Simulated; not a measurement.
Registries of Y-slab on SnS2 (SnS2 octahedral (1T); the planes next to the gap being S below and Y above; layers strained to one cell). The SnS2 layer is intact only at the start: on relaxation, in A and B at least, the upper S plane breaks away from Sn and binds to Y, so the energies are those of a reacted contact and not of sliding over an intact sheet; energies are over the lowest registry tried, which need not be among these:

A. antiparallel, shifted by (1/3,2/3), started at 2.9 Å; facing atoms over hollows or bridges
B. antiparallel, no shift, started at 2.9 Å; facing atoms over hollows or bridges
C. parallel, shifted by (2/3,1/3), started at 2.9 Å; facing atoms over hollows or bridges
D. parallel, shifted by (1/3,2/3), started at 2.9 Å; facing atoms over hollows or bridges
E. parallel, no shift, started at 2.9 Å; facing Y atop S

Methods: PBE+D3(BJ) (plane waves to 420 eV, PAW); PBE (plane waves to 420 eV, PAW); r2SCAN (plane waves to 500 eV, PAW). Geometries and values that name no level are of the first. Scalar-relativistic, without spin–orbit coupling. A dipole correction is on.

Task: Order them by energy over the lowest registry, lowest first.

Result: B (0.0 meV/Å²), D (5.8 meV/Å²), C (6.3 meV/Å²), A (11.4 meV/Å²), E (128.5 meV/Å²)
